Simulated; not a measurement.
Gap of wurtzite MgSe, (0001) cell, strained to CdS (MgSe held in this type, which need not be the stable form; held in plane at the lattice of CdS), on one geometry relaxed at PBE.

Methods: r2SCAN (plane waves to 500 eV, PAW); HSE06 (plane waves to 420 eV, PAW). Geometries and values that name no level are of the first. No spin–orbit coupling. Its k-point mesh 9×9×5, Fermi–Dirac width 0.01 eV. HSE06 ran on meshes of its own (6×6×3); its edges and gaps are taken over the mesh and over extra points off it, mostly where PBE has its edges.

```
level   gap (eV)
------  --------
r2SCAN       [?]
HSE06       3.60
```

### Question
Complete the blanks.

### Answer

- r2SCAN, gap (eV): 3.31
